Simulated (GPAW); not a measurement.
# Short convergence ladders for a (110) slab of Na (cut from a parent of space group no. 229; 2 atoms in the cell)

```
CELL_PARAMETERS angstrom
      3.70771     0.00000     0.00000
     -4.94362     3.49567     0.00000
      0.00000     0.00000    17.02728
ATOMIC_POSITIONS crystal
  Na 0.00000 0.50000 0.41110
  Na 0.00000 0.00000 0.58889
```

Base method: PBE, GPAW PAW datasets PBE (gpaw-data 1.0.1) (plane waves; GPAW 25.7.0).

Base settings: mode = pw; ecut = 850 eV; xc = PBE; kpts = 7 7 1; mesh shift (steps) = 0 0 0; occupations.name = fermi-dirac; occupations.width = 0.1 eV; nbands = -10; convergence.forces = 0.001 eV/Å; symmetry.symmorphic = false.

The count of work is k-points × plane waves × bands × iterations; it is no time. Core times come from one kind of shared machine, to one figure; runs under 30 s give none.

**The vacuum**

The mesh stays at the base's, so the ladder's end is converged at best in this setting alone. With one k-point across the vacuum, the dispersion between coupled images isn't sampled, so the rows at short vacuum mix the slabs' interaction with an error of the mesh. At 3.0 Å the gap is about the crystal's own layer spacing, so that row is nearly bulk Na, not a separate slab.

Only quantities that move along the ladder and can be compared are tabulated.

| vacuum between outermost atoms (Å) | free energy less the last step's (meV/atom) | largest difference of a force vector from the last step's (eV/Å) | count of work / last | core time / last (rough) |
|---|---|---|---|---|
| 3.0 | -210.03 | 0.052 | 0.11 | 0.1 |
| 5.0 | 34.08 | 0.029 | 0.16 | 0.2 |
| 7.0 | 19.61 | 0.018 | 0.22 | 0.3 |
| 14.0 | 0.04 | 0.000 | 0.46 | 0.5 |
| 30.0 | 0.00 | 0.000 | 1.0 | 1 |

Smallest vacuum between outermost atoms (Å) that holds the free energy within 2 meV/atom of the last step, with all finer ones: 14.0; the step before is off by 20 meV/atom.

Smallest vacuum between outermost atoms (Å) that holds the forces within 0.01 eV/Å of the last step, with all finer ones: 14.0; the step before is off by 0.018 eV/Å.

**The k-point mesh**

Only quantities that move along the ladder and can be compared are tabulated.

```tsv
kpts	free energy less the last step's (meV/atom)	largest difference of a force vector from the last step's (eV/Å)	count of work / last	core time / last (rough)
3 3 1	-38.29	0.107	0.082	0.09
5 5 1	-22.70	0.001	0.18	0.1
7 7 1	-1.47	0.001	0.35	0.3
8 8 1	-1.03	0.025	0.43	0.3
13 13 1	0.00	0.000	1.0	1
```

Coarsest kpts that holds the free energy within 5 meV/atom of the last step, with all finer ones: 7 7 1, at 0.35 of the last step's count of work and about 0.3 of the last step's time; the step before is off by 23 meV/atom.

Coarsest kpts that holds the forces within 0.02 eV/Å: not settled: the last two steps still differ by 0.025 eV/Å, over half the tolerance, so the ladder does not show it.

On the base run: the starting cell has typed, rounded lattice constants, without a prior relaxation at this level. The slab is cut from that crystal, and its faces are unrelaxed. Its lattice was rescaled by up to half a per cent.
